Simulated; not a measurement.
Base system: MoSe2 in the 2H-MoS2 type structure (space group P6_3/mmc, No. 194; a = 3.2278 Å, c = 12.3469 Å; layered, stacked along the Cartesian z axis).

Levels (PAW): PBEsol-D3(BJ) (420 eV, no spin-orbit coupling); r2SCAN (500 eV, no spin-orbit coupling).

Its gap is 0.54 eV with PBEsol-D3(BJ) and 0.69 eV with r2SCAN.

The change: the cell is scaled by 1.0134 in all directions, atoms relaxed at fixed cell.

With PBEsol-D3(BJ) the gap becomes 0.62 eV.

Q: If the r2SCAN correction stayed the same, what would the r2SCAN gap be, and what does the r2SCAN run give?

A: A rigid correction of +0.15 eV gives 0.77 eV. The r2SCAN run gives 0.77 eV, so the two effects roughly add.

Single points use the geometry relaxed with PBEsol-D3(BJ). The cells carry an imposed strain or load. Stability against distortions was not tested.
